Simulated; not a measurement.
Start from GaP in the zinc blende structure (space group F-43m, No. 216; a = 5.5060 Å). Axes: x, y, z lie along the cube axes.

Level of theory: PBE/PAW, spin-orbit coupling left out.

Strains are applied to the cell and any free atomic positions relax; under biaxial strain the out-of-plane vector relaxes too.

One change was made to it. Results:

```tsv
quantity	base	after
band gap	1.58 eV	1.50 eV
valence-band top at Γ (three highest levels, from the VBM)	0.00, 0.00, 0.00 eV	0.00, -0.05, -0.05 eV
energy relative to the base (free energy F)	0 meV/atom	+0.4 meV/atom
shortest interatomic distance	2.384 Å	2.389 Å
```

### Question
Name the change that was made.
(A) biaxial strain −3.00 %, plane normal [001], relaxed out of plane
(B) biaxial strain +1.50 %, plane normal [001], relaxed out of plane
(C) biaxial strain −1.50 %, plane normal [001], relaxed out of plane
(D) biaxial strain +0.50 %, plane normal [001], relaxed out of plane

### Answer
D, biaxial strain +0.50 %, plane normal [001], relaxed out of plane. For comparison, the valence-band top at Γ in the other runs: biaxial strain −3.00 %, plane normal [001], relaxed out of plane gives 0.00, 0.00, -0.34 eV; biaxial strain +1.50 %, plane normal [001], relaxed out of plane gives 0.00, -0.14, -0.14 eV; biaxial strain −1.50 %, plane normal [001], relaxed out of plane gives 0.00, 0.00, -0.16 eV.

Gaps are Kohn–Sham eigenvalue differences; semilocal functionals usually give less than the measured gap. No phonon test of stability was made.
